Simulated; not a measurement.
Results of B3LYP (VWN-RPA form) (plane waves, PAW) for CsCl-type TlI (high-temperature phase).

Run with plane-wave cutoff 460 eV, 6×6×6 k mesh, Fermi–Dirac smearing 0.01 eV, scalar-relativistic PAW data made under PBE.

Cell (relaxed at this level):

```cif
data_ITl
_chemical_formula_sum 'Tl1 I1'
_space_group_name_H-M_alt 'Pm-3m'
_space_group_IT_number 221
_space_group_name_Hall '-P 4 2 3'
_cell_length_a 4.40643
_cell_length_b 4.40643
_cell_length_c 4.40643
_cell_angle_alpha 90.000
_cell_angle_beta 90.000
_cell_angle_gamma 90.000
loop_
_atom_site_label
_atom_site_type_symbol
_atom_site_symmetry_multiplicity
_atom_site_Wyckoff_symbol
_atom_site_fract_x
_atom_site_fract_y
_atom_site_fract_z
_atom_site_occupancy
Tl1 Tl 1 a 0.00000 0.00000 0.00000 1
I1 I 1 b 0.50000 0.50000 0.50000 1
```

Question: Estimate the pressure derivative B′ of the bulk modulus, band gap and Γ–Γ gap that the calculation returns.

Answer: 
* **pressure derivative B′ of the bulk modulus**: 5.1
* **band gap**: 3.16 eV (on the SCF k mesh)
* **Γ–Γ gap**: 7.88 eV

Note: the cell is over a tenth larger than the published one: the level's own overestimate first of all, though another phase or state, or a fault of the published cell, is possible.

Spin–orbit coupling is not included; with these elements it can move the gap by several tenths of an eV or more.

Cost on a shared machine: about 23 core-minutes (a rough figure).
